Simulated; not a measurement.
```
CELL_PARAMETERS angstrom
      4.06786     0.00000     0.00000
     -2.03393     3.52287     0.00000
      0.00000     0.00000    19.99129
ATOMIC_POSITIONS crystal
  Ge 0.00000 0.00000 0.99965
  Ge 0.00000 0.00000 0.12535
  Ge 0.66667 0.33333 0.16718
  Ge 0.66667 0.33333 0.29170
  Ge 0.33333 0.66667 0.33330
  Ge 0.33333 0.66667 0.45782
  Ge 0.00000 0.00000 0.49965
  Ge 0.00000 0.00000 0.62535
  Ge 0.33333 0.66667 0.66718
  Ge 0.33333 0.66667 0.79170
  Ge 0.66667 0.33333 0.83330
  Ge 0.66667 0.33333 0.95782
```

These are PBE (plane waves to 420 eV, PAW) values and carry that method's errors. Scalar-relativistic, without spin–orbit coupling; PBE gaps are too small against experiment. Its k-point mesh 12×12×2, Fermi–Dirac width 0.01 eV.

Q: Which polytype is this, and how does it compare with the cubic form?

A: Ge 6H (hcchcc), stacking ACBABC, hexagonality 33 %, space group P6_3/mmc (a stacking that need not occur in nature); +5.5 meV/atom against 3C, layer spacing over a = 0.8191 (ideal 0.8165).
